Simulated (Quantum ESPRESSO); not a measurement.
## Input and output of a self-consistent single point for NiB₂W₂ (Immm, 5 atoms in the cell) (Quantum ESPRESSO)

Method: LDA (PZ), GBRV 1.5 ultrasoft (LDA) pseudopotentials (plane waves; Quantum ESPRESSO).

The input file:

```fortran
&control
  calculation = 'scf'
  prefix = 'run'
  outdir = './tmp/'
  pseudo_dir = './'
  tprnfor = .true.
  tstress = .true.
/
&system
  ibrav = 11
  celldm(1) = 5.93882717
  celldm(2) = 1.4245385803
  celldm(3) = 2.2136283161
  nat = 5
  ntyp = 3
  ecutwfc = 50
  ecutrho = 400
  occupations = 'smearing'
  smearing = 'fermi-dirac'
  degauss = 0.0073499
/
&electrons
  conv_thr = 1.0e-11
  mixing_beta = 0.5
/
ATOMIC_SPECIES
Ni    58.6934  ni_lda_v1.4.uspp.F.UPF
B     10.8100  b_lda_v1.4.uspp.F.UPF
W    183.8400  w_lda_v1.2.uspp.F.UPF
ATOMIC_POSITIONS crystal
Ni    0.00000000    0.00000000    0.00000000
B     0.50000000   -0.20381000    0.70381000
B    -0.50000000    0.20381000    0.29619000
W     0.20059000   -0.50000000    0.70059000
W    -0.20059000    0.50000000    0.29941000
K_POINTS automatic
8 8 8  0 0 0
```

Output (repeated stretches shortened):

```
     G-vector sticks info
     --------------------
     sticks:   dense  smooth     PW     G-vecs:    dense   smooth      PW
     Sum        1475     739    237                44637    15771    2889

     bravais-lattice index     =           11
     lattice parameter (alat)  =       5.9388  a.u.
     unit-cell volume          =     330.2562 (a.u.)^3
     number of atoms/cell      =            5
     number of atomic types    =            3
     number of electrons       =        52.00
     number of Kohn-Sham states=           31
     kinetic-energy cutoff     =      50.0000  Ry
     charge density cutoff     =     400.0000  Ry
     scf convergence threshold =      1.0E-11
     mixing beta               =       0.5000
     number of iterations used =            8  plain     mixing
     Exchange-correlation= SLA  PZ   NOGX NOGC
                           (   1   1   0   0   0   0   0)

     crystal axes: (cart. coord. in units of alat)
               a(1) = (   0.500000   0.712269   1.106814 )
               a(2) = (  -0.500000   0.712269   1.106814 )
               a(3) = (  -0.500000  -0.712269   1.106814 )

     reciprocal axes: (cart. coord. in units 2 pi/alat)
               b(1) = (  1.000000  0.000000  0.451747 )
               b(2) = ( -1.000000  0.701982  0.000000 )
               b(3) = (  0.000000 -0.701982  0.451747 )

     ./ni_lda_v1.4.uspp.F.UPF
     Pseudo is Ultrasoft + core correction, Zval = 18.0
     Using radial grid of  865 points,  6 beta functions with:
     Q(r) pseudized with 10 coefficients,  rinner =    0.980   0.980   0.980
                                                       0.980   0.980

     ./b_lda_v1.4.uspp.F.UPF
     Pseudo is Ultrasoft + core correction, Zval =  3.0
     Using radial grid of  781 points,  4 beta functions with:
     Q(r) pseudized with  8 coefficients,  rinner =    1.100   1.100   1.100

     ./w_lda_v1.2.uspp.F.UPF
     Pseudo is Ultrasoft + core correction, Zval = 14.0
     Using radial grid of  923 points,  8 beta functions with:
     Q(r) pseudized with  6 coefficients,  rinner =    1.350   1.350   1.350
                                                       1.350   1.350   1.350
                                                       1.350

     atomic species   valence    mass     pseudopotential
     Ni               18.00    58.69340     Ni( 1.00)
     B                 3.00    10.81000     B ( 1.00)
     W                14.00   183.84000     W ( 1.00)

      8 Sym. Ops., with inversion, found

   Cartesian axes

     site n.     atom                  positions (alat units)
         1        Ni     tau(   1) = (   0.0000000   0.0000000   0.0000000  )
         2        B      tau(   2) = (   0.0000000  -0.2903352   1.1068142  )
         3        B      tau(   3) = (  -0.5000000  -0.4219341   0.0000000  )
         4        W      tau(   4) = (   0.0000000  -0.7122693   0.4440317  )
         5        W      tau(   5) = (  -0.5000000   0.0000000   0.6627825  )

     number of k points=    95  Fermi-Dirac smearing, width (Ry)=  0.0073
                       cart. coord. in units 2pi/alat
        k(    1) = (   0.0000000   0.0000000   0.0000000), wk =   0.0039062
        k(    2) = (   0.0000000  -0.0877477   0.0564684), wk =   0.0156250
        k(    3) = (   0.0000000  -0.1754954   0.1129368), wk =   0.0156250
   [... 92 lines left out ...]

     Dense  grid:    44637 G-vectors     FFT dimensions: (  54,  54,  54)

     Smooth grid:    15771 G-vectors     FFT dimensions: (  40,  40,  40)

     Initial potential from superposition of free atoms

     starting charge      49.7990, renormalised to      52.0000

     negative rho (up, down):  1.264E-01 0.000E+00

     Self-consistent Calculation

     iteration #  1     ecut=    50.00 Ry     beta= 0.50
     Davidson diagonalization with overlap
     ethr =  1.00E-02,  avg # of iterations =  2.1

     negative rho (up, down):  1.271E-01 0.000E+00

     total energy              =    -661.09518868 Ry
     estimated scf accuracy    <      22.61167927 Ry

     iteration #  2     ecut=    50.00 Ry     beta= 0.50
     Davidson diagonalization with overlap
     ethr =  1.00E-02,  avg # of iterations =  3.0

     negative rho (up, down):  1.265E-01 0.000E+00

     total energy              =    -673.60799376 Ry
     estimated scf accuracy    <      40.56854208 Ry

     iteration #  3     ecut=    50.00 Ry     beta= 0.50
     Davidson diagonalization with overlap
     ethr =  1.00E-02,  avg # of iterations =  2.5

     negative rho (up, down):  1.290E-01 0.000E+00

     total energy              =    -673.61831881 Ry
     estimated scf accuracy    <       7.91173317 Ry

   [... 12 blocks of this kind left out ...]

     iteration # 16     ecut=    50.00 Ry     beta= 0.50
     Davidson diagonalization with overlap
     ethr =  1.38E-12,  avg # of iterations =  2.3

     negative rho (up, down):  1.315E-01 0.000E+00

     total energy              =    -674.62071585 Ry
     estimated scf accuracy    <          8.3E-11 Ry

     iteration # 17     ecut=    50.00 Ry     beta= 0.50
     Davidson diagonalization with overlap
     ethr =  1.60E-13,  avg # of iterations =  3.0

     negative rho (up, down):  1.315E-01 0.000E+00

     End of self-consistent calculation

          k = 0.0000 0.0000 0.0000 (  1981 PWs)   bands (ev):

   -81.2498 -52.2611 -52.1523 -42.2207 -42.1079 -41.9716 -16.8396 -16.7479
   -16.5107 -16.4007 -16.2347 -16.0623   8.7125  14.2713  15.4152  15.8764
    16.8422  16.9739  17.1120  18.2841  18.6356  18.9285  19.1215  20.3116
    20.7219  21.6272  24.0553  24.5642  25.2585  25.9246  26.8639

          k = 0.0000-0.0877 0.0565 (  1985 PWs)   bands (ev):

   -81.2498 -52.2572 -52.1562 -42.2207 -42.1079 -41.9715 -16.8201 -16.7557
   -16.5010 -16.3902 -16.2453 -16.0889   8.8978  13.8178  15.6132  15.9626
    16.8061  17.2311  17.2802  18.1026  18.6728  18.9525  19.1264  20.2816
    20.8342  21.5940  23.7947  24.1733  25.0416  25.6231  26.8390

   [... 93 blocks of this kind left out ...]

     the Fermi energy is    22.0868 ev

!    total energy              =    -674.62071585 Ry
     estimated scf accuracy    <          3.8E-12 Ry
     smearing contrib. (-TS)   =      -0.00354807 Ry
     internal energy E=F+TS    =    -674.61716778 Ry

     The total energy is F=E-TS. E is the sum of the following terms:
     one-electron contribution =    -248.07598003 Ry
     hartree contribution      =     160.27426115 Ry
     xc contribution           =    -123.62954281 Ry
     ewald contribution        =    -463.18590609 Ry

     convergence has been achieved in  17 iterations

     negative rho (up, down):  1.315E-01 0.000E+00

     Forces acting on atoms (cartesian axes, Ry/au):

     atom    1 type  1   force =     0.00000000    0.00000000    0.00000000
     atom    2 type  2   force =    -0.00000000   -0.00245469    0.00000000
     atom    3 type  2   force =     0.00000000    0.00245469    0.00000000
     atom    4 type  3   force =     0.00000000    0.00000000    0.00590037
     atom    5 type  3   force =     0.00000000    0.00000000   -0.00590037

     Total force =     0.009038     Total SCF correction =     0.000001

     negative rho (up, down):  1.315E-01 0.000E+00
          total   stress  (Ry/bohr**3)                   (kbar)     P=       74.62
   0.00049528  -0.00000000   0.00000000           72.86       -0.00        0.00
   0.00000000   0.00049124   0.00000000            0.00       72.26        0.00
   0.00000000   0.00000000   0.00053525            0.00        0.00       78.74

   JOB DONE.
```

The run converged in 17 iterations.

The starting cell comes from a database of computed structures (which also holds hypothetical and non-ambient phases and stackings), without a prior relaxation at this level. Its lattice was rescaled by a random factor within 2.5 % of one. Spin polarisation is off. With a pressure of about 7 GPa the cell is away from its equilibrium volume at this level.

Cost on one core of a shared machine: roughly 4 min.
